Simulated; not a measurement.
**SnTe under a change: tensor shear ε_xy = +0.57 %**

Consider SnTe in the rock salt structure (space group Fm-3m, No. 225; a = 6.409 Å). Axes: x, y, z lie along the cube axes.

Now apply this change: a pure shear with ε_xy = ε_yx = 0.0057; the atoms relax in the strained cell.

All numbers come from Kohn–Sham DFT with the PBE functional, run with PAW and 420 eV plane waves, spin-orbit coupling left out. k-mesh 13×13×13 (Γ-centred); smearing 0.05 eV (Fermi–Dirac).

```csv
quantity,base,changed,shift
volume per atom,32.91 Å³,32.91 Å³,0.00 Å³
shortest interatomic distance,3.205 Å,3.205 Å,0.000 Å
energy relative to the base (free energy F),0 meV/atom,+0.2 meV/atom,+0.2 meV/atom
"pressure (mean of the normal stresses, compression positive)",0.0 GPa,0.0 GPa,0.0 GPa
band gap,0.05 eV,zero,–
"stress (xx, yy, zz, yz, xz, xy; compression positive) (rough)",–,"(0.0, 0.0, 0.0, 0.0, 0.0, -0.2) GPa",–
```

Cost of the whole job for the changed cell (relaxation, final SCF and bands): around 60 core-seconds (rough).

Without a gap, meshes like the base's 13×13×13 leave anisotropic stresses uncertain by several tenths of a GPa, and small strain energies with them. With Te present, leaving out spin-orbit coupling can change the band edges. Whether these cells are dynamically stable was not tested. The final runs are not spin-polarised. The zero or small gap of SnTe can change with the level of theory.
